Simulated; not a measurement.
A 95-atom cell of O vacancy + Y on the Zr site + Y on the Zr site in tetragonal ZrO2, charge −1, off equilibrium (a step of a relaxation). The numbers are results of PBE, PAW (plane waves to 420 eV), not measurements. 2×2×2 shifted k-points, spin-polarised from a moment of 1 μB. The relaxation began from the geometry relaxed at the charge before, with small random moves.

```
95
Lattice="7.242 7.242 0.000 -7.242 7.242 0.000 0.000 0.000 10.566" Properties=species:S:1:pos:R:3 pbc="T T T"
Y      0.021    -0.151    -0.122
Zr    -1.971     1.814     2.716
Zr     1.961     1.859     2.739
Y     -0.017     3.740    -0.108
O     -0.019     1.821     3.362
O     -1.727     3.549     1.584
O     -1.864     3.546     4.237
O      1.690     3.571     1.541
O      1.859     3.559     4.235
O     -0.016     5.555     1.129
O     -0.001     5.278     3.670
Zr     0.016    -0.025     5.248
Zr    -1.836     1.736     7.912
Zr     1.845     1.868     7.885
Zr    -0.013     3.636     5.240
O      0.011     1.810     6.214
O      0.002     1.825     9.046
O     -1.761     3.598     6.860
O     -2.023     3.764     9.445
O      1.786     3.626     6.835
O      1.906     3.665     9.394
O     -0.026     5.429     6.313
O      0.019     5.475     8.941
Zr    -3.687     3.583     0.071
Zr    -5.446     5.461     2.633
Zr    -1.798     5.400     2.626
Zr    -3.558     7.286     0.062
O     -3.623     5.438     1.036
O     -3.628     5.435     3.659
O     -5.491     7.334     1.557
O     -5.377     7.320     4.243
O     -1.897     7.272     1.662
O     -1.766     7.139     4.274
O     -3.655     9.104     1.114
O     -3.498     9.060     3.772
Zr    -3.665     3.610     5.297
Zr    -5.470     5.438     7.868
Zr    -1.767     5.409     7.856
Zr    -3.582     7.232     5.294
O     -3.617     5.422     6.311
O     -3.619     5.449     8.950
O     -5.472     7.241     6.854
O     -5.279     7.134     9.402
O     -1.827     7.265     6.912
O     -1.802     7.267     9.575
O     -3.643     9.059     6.356
O     -3.617     9.053     8.988
Zr     3.603     3.619    -0.032
Zr     1.782     5.396     2.630
Zr     5.461     5.465     2.632
Zr     3.635     7.243    -0.022
O      3.618     5.429     1.006
O      3.626     5.442     3.641
O      1.827     7.232     1.634
O      1.762     7.152     4.263
O      5.534     7.335     1.593
O      5.384     7.311     4.245
O      3.603     8.996     1.109
O      3.497     9.043     3.762
Zr     3.662     3.611     5.298
Zr     1.833     5.391     7.909
Zr     5.401     5.465     7.907
Zr     3.579     7.237     5.285
O      3.625     5.432     6.312
O      3.620     5.428     8.943
O      1.815     7.236     6.909
O      1.816     7.269     9.550
O      5.471     7.232     6.844
O      5.333     7.221     9.376
O      3.644     9.030     6.359
O      3.615     9.063     8.994
Zr     0.018     7.273     0.006
Zr    -1.770     9.075     2.639
Zr     1.758     9.024     2.640
Zr    -0.018    10.839     0.000
O      0.002     9.050     1.079
O     -0.007     9.048     3.721
O     -1.832    10.870     1.640
O     -1.773    10.950     4.263
O      1.898    10.835     1.670
O      1.767    10.954     4.278
O      0.035    12.500     1.136
O      0.006    12.824     3.678
Zr    -0.006     7.251     5.324
Zr    -1.820     9.055     7.964
Zr     1.824     9.027     7.956
Zr     0.002    10.841     5.324
O      0.000     9.051     6.345
O      0.000     9.057     8.970
O     -1.820    10.856     6.910
O     -1.822    10.846     9.548
O      1.841    10.836     6.909
O      1.810    10.861     9.574
O      0.034    12.662     6.322
O     -0.018    12.626     8.939
```

Question: Which atoms (counted from 1) feel the largest forces, and how much energy is released by the end of this relaxation?

Answer: 
```
atom     Fx     Fy     Fz  size (eV/Å)
----  -----  -----  -----  -----------
Zr38  -1.83  -0.92   1.68         2.65
Zr37   1.84   0.94   1.55         2.58
Zr27  -1.56  -1.01  -1.10         2.16
Zr24   1.14   0.91  -1.09         1.83
Zr3   -1.19  -0.60  -1.21         1.80
Zr14  -0.49  -1.28   0.95         1.67
```
Relaxation lowers the energy by 1.46 eV.
